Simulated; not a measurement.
# Defect calculation: Ru vacancy + Mn on the Ru site in hcp Ru

These are PBE, PAW (plane waves to 420 eV) values and carry that method's errors. Details: 48-site cell; 4×4×4 shifted k-points; start: the Ru site; Ru 2.66 Å away; no Hubbard U; energies good to tenths of an eV; the relaxation kept the symmetry of the starting site; relaxed from one start, so a lower configuration may exist; flagged in the runs: a host that isn't quite at rest in this cell.

Neighbours after relaxation, in Å: of the emptied site: Ru 2.62, Ru 2.62, Ru 2.63, Ru 2.63, Ru 2.64, Mn 2.65, Ru 2.69, Ru 2.69 (the shell may go on); of the Mn atom: Ru 2.63, Ru 2.63, Ru 2.65, Ru 2.66, Ru 2.66, Ru 2.67, Ru 2.67, Ru 2.71 (the shell may go on).

Formation energies E_f are those of the neutral cell. Chemical conditions: host crystal and elements as references (Δμ(Ru) = 0.00 eV, Δμ(Mn) = 0.00 eV; Mn taken from its element, since no compound that bounds it was computed at this level; only phases computed here count, gases as isolated molecules at 0 K). Reference phases: Mn: fcc-type Mn, layered antiferromagnet (a simpler stand-in for the stable α-Mn), Ru: hcp Ru.

The name describes the start; the neighbours show where the atoms ended.

```json
[
 {"charge": "0", "moment (μB)": "1.7", "largest move off a lattice site (Å)": "0.05", "E_f, host crystal and elements as references (eV)": "2.75"}
]
```

The host is a metal, so the moment needn't be a whole number, and the defect has no charge transition levels.

Starting moments that weren't kept: charge 0 began with 4 μB and ended with 1.7.

Flagged in the runs: a host that isn't quite at rest in this cell.

All states together cost very roughly 2.8 core-hours.
